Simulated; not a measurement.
Reference: AlN (P6_3mc), PBE with spin-orbit coupling, rigid bands (plane waves, PAW); axes and stresses refer to this cell.

```yaml
crystal:
  lattice:
    - [3.11376, 0.00000, 0.00000]
    - [-1.55688, 2.69660, 0.00000]
    - [0.00000, 0.00000, 4.98368]
  atoms:
    - { symbol: Al, position: [0.33333, 0.66667, 0.99651] }
    - { symbol: Al, position: [0.66667, 0.33333, 0.49651] }
    - { symbol: N, position: [0.33333, 0.66667, 0.37849] }
    - { symbol: N, position: [0.66667, 0.33333, 0.87849] }
```

hole mass along x: 3.7 mₑ
hole mass along z: 0.42 mₑ
Seebeck coefficient, n-type 1e19 cm⁻³: -157 μV/K

Question: Change: biaxial stress in the c plane of -18 GPa (compression positive). What happens to hole mass along x, hole mass along z, Seebeck coefficient, n-type 1e19 cm⁻³?

Answer: hole mass along x decreases to 2.3 mₑ; hole mass along z decreases to 0.32 mₑ; Seebeck coefficient, n-type 1e19 cm⁻³ falls in size to -148 μV/K.

Question: Change: biaxial stress in the c plane of -9 GPa (compression positive). What happens to hole mass along x, hole mass along z, Seebeck coefficient, n-type 1e19 cm⁻³?

Answer: hole mass along x decreases to 3.0 mₑ; hole mass along z falls to 0.35 mₑ; Seebeck coefficient, n-type 1e19 cm⁻³ moves little, to -153 μV/K.

Question: Change: uniaxial stress along a of 9 GPa (compression positive). What happens to hole mass along x, hole mass along z, Seebeck coefficient, n-type 1e19 cm⁻³?

Answer: hole mass along x falls to 0.80 mₑ; hole mass along z increases to 2.3 mₑ; Seebeck coefficient, n-type 1e19 cm⁻³ moves little, to -159 μV/K.

Question: Change: uniaxial stress along c of -18 GPa (compression positive). What happens to hole mass along x, hole mass along z, Seebeck coefficient, n-type 1e19 cm⁻³?

Answer: hole mass along x drops to 2.1 mₑ; hole mass along z increases to 4.1 mₑ; Seebeck coefficient, n-type 1e19 cm⁻³ falls in size to -151 μV/K.

Question: Change: uniaxial stress along c of -9 GPa (compression positive). What happens to hole mass along x, hole mass along z, Seebeck coefficient, n-type 1e19 cm⁻³?

Answer: hole mass along x decreases to 2.6 mₑ; hole mass along z grows to 3.3 mₑ; Seebeck coefficient, n-type 1e19 cm⁻³ moves little, to -154 μV/K.

Question: Change: uniaxial stress along c of 9 GPa (compression positive). What happens to hole mass along x, hole mass along z, Seebeck coefficient, n-type 1e19 cm⁻³?

Answer: hole mass along x drops to 2.9 mₑ; hole mass along z falls to 0.34 mₑ; Seebeck coefficient, n-type 1e19 cm⁻³ moves little, to -160 μV/K.

Masses are for dilute carriers at 300 K, harmonic means over directions unless an axis is named. Seebeck coefficients are for the stated density at 300 K, with one relaxation time for all states and whether or not that doping can be reached. Stresses and pressures are the targets of the relaxation.  The structure type is held under load, also where the real crystal would transform.
